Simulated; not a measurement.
```xyz
14
Lattice="3.2303 0.0000 0.0000 -1.6151 2.7975 0.0000 0.0000 0.0000 36.2928" Properties=species:S:1:pos:R:3 pbc="T T T"
Zr     0.0000     0.0000    -0.0009
Zr     0.0000     1.8650     2.5981
Zr     0.0000     0.0000     5.1847
Zr     0.0000     1.8650     7.7713
Zr     0.0000     0.0000    10.3703
Zr     0.0000     1.8650    12.9625
Zr     0.0000     3.7300    15.5533
Zr     0.0000     0.0000    18.1455
Zr     0.0000     3.7300    20.7445
Zr     0.0000     0.0000    23.3311
Zr     0.0000     3.7300    25.9177
Zr     0.0000     0.0000    28.5167
Zr     0.0000     3.7300    31.1089
Zr     0.0000     1.8650    33.6997
```

These are PBE (plane waves to 420 eV, PAW) values and carry that method's errors. Scalar-relativistic, without spin–orbit coupling. Its k-point mesh 27×27×3, Fermi–Dirac width 0.1 eV.

Question: This stack holds a planar fault. Which, and at what energy?

Answer: 2 × I2 fault in 2H of Zr, layers hhhhhcchhhhhcc; about 220 mJ/m² each.
